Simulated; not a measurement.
Starting structure for the (100) surface of cubic KTaO3 in its 1x1 cell (cut with top plane K + O, bottom plane K + O), relaxed from an ideal cut (the real face may reconstruct), outermost plane spacing 2.01 Å in the ideal cut (one of several cuts of this face), with 1 K, 1 O a cell over the bulk's ratio.

```
CELL_PARAMETERS angstrom
      4.02460     0.00000     0.00000
      0.00000     4.02460     0.00000
      0.00000     0.00000    28.50000
ATOMIC_POSITIONS crystal
  K  0.00000 0.00000 0.28818
  O  0.50000 0.50000 0.28818
  O  0.00000 0.50000 0.35879
  O  0.50000 0.00000 0.35879
  Ta 0.50000 0.50000 0.35879
  K  0.00000 0.00000 0.42939
  O  0.50000 0.50000 0.42939
  O  0.00000 0.50000 0.50000
  O  0.50000 0.00000 0.50000
  Ta 0.50000 0.50000 0.50000
  K  0.00000 0.00000 0.57061
  O  0.50000 0.50000 0.57061
  O  0.00000 0.50000 0.64121
  O  0.50000 0.00000 0.64121
  Ta 0.50000 0.50000 0.64121
  K  0.00000 0.00000 0.71182
  O  0.50000 0.50000 0.71182
```

Calculation: PBE (plane waves to 420 eV, PAW).

Slab: 17 atoms, K4O10Ta3, 12.1 Å thick at the start; k 6x6x1, smearing 0.025 eV, dipole-corrected; all atoms relaxed; held to the start's symmetry, so lower structures may exist; spin-polarised from one start with parallel moments (other orders not tried), no spin-orbit, no U.

Question: Which atoms move most when this structure relaxes, how far, and what energy is gained?

Answer: the energy falls by 0.49 eV. The run ends with a moment of 0.0 μB a cell, a value that depends on the mesh. Moves over a fifth of the largest (Å, atoms counted from 1):

```tsv
atom	Δx	Δy	Δz
K1	0.00	0.00	-0.21
K16	0.00	0.00	0.21
Ta5	0.00	0.00	-0.15
Ta15	0.00	0.00	0.15
K6	0.00	0.00	-0.05
K11	0.00	0.00	0.05
```

Path of the relaxation:

| step | E − E_final (eV) | largest force component (eV/Å) |
|---|---|---|
| 1 | 0.493 | 2.172 |
| 2 | 0.206 | 1.615 |
| 3 | 0.085 | 0.788 |
| 4 | 0.016 | 0.377 |
| 5 | 0.002 | 0.196 |
| 6 | 0.000 | 0.024 |
| 7 | 0.000 | 0.007 |
